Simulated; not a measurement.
Start of a relaxation of (MgO)7/(ZnO)7 wurtzite (11-20) superlattice on GaN (MgO held in this type, which need not be the stable form):

```xyz
56
Lattice="5.5739 0.0000 0.0000 0.0000 5.2437 0.0000 0.0000 0.0000 23.2406" Properties=species:S:1:pos:R:3 pbc="T T T"
Mg     0.0000     0.0000     0.0000
O      0.0000     1.9716     0.0000
Mg     3.7159     2.6219     0.0000
O      3.7159     4.5935     0.0000
Mg     2.7870     0.0000     1.6562
O      2.7870     1.9716     1.6562
Mg     0.9290     2.6219     1.6562
O      0.9290     4.5935     1.6562
Mg     0.0000     0.0000     3.3124
O      0.0000     1.9716     3.3124
Mg     3.7159     2.6219     3.3124
O      3.7159     4.5935     3.3124
Mg     2.7870     0.0000     4.9686
O      2.7870     1.9716     4.9686
Mg     0.9290     2.6219     4.9686
O      0.9290     4.5935     4.9686
Mg     0.0000     0.0000     6.6248
O      0.0000     1.9716     6.6248
Mg     3.7159     2.6219     6.6248
O      3.7159     4.5935     6.6248
Mg     2.7870     0.0000     8.2811
O      2.7870     1.9716     8.2811
Mg     0.9290     2.6219     8.2811
O      0.9290     4.5935     8.2811
Mg     0.0000     0.0000     9.9373
O      0.0000     1.9716     9.9373
Mg     3.7159     2.6219     9.9373
O      3.7159     4.5935     9.9373
Zn     2.7870     0.0000    11.5973
O      2.7870     1.9716    11.5973
Zn     0.9290     2.6219    11.5973
O      0.9290     4.5935    11.5973
Zn     0.0000     0.0000    13.2612
O      0.0000     1.9716    13.2612
Zn     3.7159     2.6219    13.2612
O      3.7159     4.5935    13.2612
Zn     2.7870     0.0000    14.9251
O      2.7870     1.9716    14.9251
Zn     0.9290     2.6219    14.9251
O      0.9290     4.5935    14.9251
Zn     0.0000     0.0000    16.5889
O      0.0000     1.9716    16.5889
Zn     3.7159     2.6219    16.5889
O      3.7159     4.5935    16.5889
Zn     2.7870     0.0000    18.2528
O      2.7870     1.9716    18.2528
Zn     0.9290     2.6219    18.2528
O      0.9290     4.5935    18.2528
Zn     0.0000     0.0000    19.9167
O      0.0000     1.9716    19.9167
Zn     3.7159     2.6219    19.9167
O      3.7159     4.5935    19.9167
Zn     2.7870     0.0000    21.5805
O      2.7870     1.9716    21.5805
Zn     0.9290     2.6219    21.5805
O      0.9290     4.5935    21.5805
```

Computed with PBE (plane waves to 420 eV, PAW). Spin–orbit coupling is left out. Its k-point mesh 4×5×1, Fermi–Dirac width 0.01 eV.

Held fixed: cell quantities a, b, angles; free forces relaxed under 0.02 eV/Å.

**Question.** What does it relax into, and how much energy is released?

**Answer.** The energy falls by 0.190 eV, and the end has space group Pmc2_1, which the start had and the run cannot lower.

```xyz
56
Lattice="5.5739 0.0000 0.0000 0.0000 5.2437 0.0000 0.0000 0.0000 23.2900" Properties=species:S:1:pos:R:3 pbc="T T T"
Mg     0.0129    -0.0044    -0.0187
O      0.0071     1.9911     0.0093
Mg     3.7030     2.6174    -0.0187
O      3.7088     4.6129     0.0093
Mg     2.7908     0.0059     1.6529
O      2.8071     2.0096     1.6502
Mg     0.9251     2.6278     1.6529
O      0.9088     4.6314     1.6502
Mg     0.0082     0.0043     3.3136
O      0.0203     2.0123     3.3150
Mg     3.7078     2.6262     3.3136
O      3.6956     4.6342     3.3150
Mg     2.7958     0.0046     4.9792
O      2.8070     2.0131     4.9792
Mg     0.9201     2.6264     4.9792
O      0.9089     4.6349     4.9792
Mg     0.0082     0.0043     6.6448
O      0.0203     2.0123     6.6433
Mg     3.7078     2.6262     6.6448
O      3.6956     4.6342     6.6433
Mg     2.7908     0.0059     8.3055
O      2.8071     2.0096     8.3082
Mg     0.9251     2.6278     8.3055
O      0.9088     4.6314     8.3082
Mg     0.0129    -0.0044     9.9771
O      0.0071     1.9911     9.9490
Mg     3.7030     2.6174     9.9771
O      3.7088     4.6129     9.9490
Zn     2.8055    -0.0279    11.6256
O      2.8057     1.9786    11.6214
Zn     0.9104     2.5940    11.6256
O      0.9102     4.6005    11.6214
Zn     0.0218    -0.0364    13.2943
O      0.0161     1.9665    13.2918
Zn     3.6941     2.5854    13.2943
O      3.6999     4.5884    13.2918
Zn     2.8022    -0.0352    14.9578
O      2.8049     1.9636    14.9605
Zn     0.9137     2.5867    14.9578
O      0.9110     4.5855    14.9605
Zn     0.0131    -0.0345    16.6242
O      0.0194     1.9638    16.6242
Zn     3.7028     2.5874    16.6242
O      3.6966     4.5856    16.6242
Zn     2.8022    -0.0352    18.2906
O      2.8049     1.9636    18.2878
Zn     0.9137     2.5867    18.2906
O      0.9110     4.5855    18.2878
Zn     0.0218    -0.0364    19.9541
O      0.0161     1.9665    19.9565
Zn     3.6941     2.5854    19.9541
O      3.6999     4.5884    19.9565
Zn     2.8055    -0.0279    21.6227
O      2.8057     1.9786    21.6269
Zn     0.9104     2.5940    21.6227
O      0.9102     4.6005    21.6269
```
